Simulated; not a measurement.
# Response to strain in HfN

Base system: HfN in the rock salt structure (space group Fm-3m, No. 225; a = 4.468 Å; relaxed with 0.1 eV smearing). Axes: x, y, z lie along the cube axes.

Strains are applied to the cell and any free atomic positions relax; under biaxial strain the out-of-plane vector relaxes too.

Method: LDA, no spin-orbit coupling.

Candidates:
(a) biaxial strain +1.00 %, plane normal [001], relaxed out of plane
(b) biaxial strain +0.50 %, plane normal [001], relaxed out of plane
(c) biaxial strain −3.00 %, plane normal [001], relaxed out of plane
(d) biaxial strain −2.00 %, plane normal [001], relaxed out of plane
(e) biaxial strain −0.50 %, plane normal [001], relaxed out of plane

Task: Order them by out-of-plane strain, lowest first.

Result: (a) biaxial strain +1.00 %, plane normal [001], relaxed out of plane (-0.33 %), (b) biaxial strain +0.50 %, plane normal [001], relaxed out of plane (-0.17 %), (e) biaxial strain −0.50 %, plane normal [001], relaxed out of plane (+0.17 %), (d) biaxial strain −2.00 %, plane normal [001], relaxed out of plane (+0.69 %), (c) biaxial strain −3.00 %, plane normal [001], relaxed out of plane (+1.05 %)

Whether these cells are dynamically stable was not tested. All final runs are without spin polarisation. An odd electron count without spin: HfN.
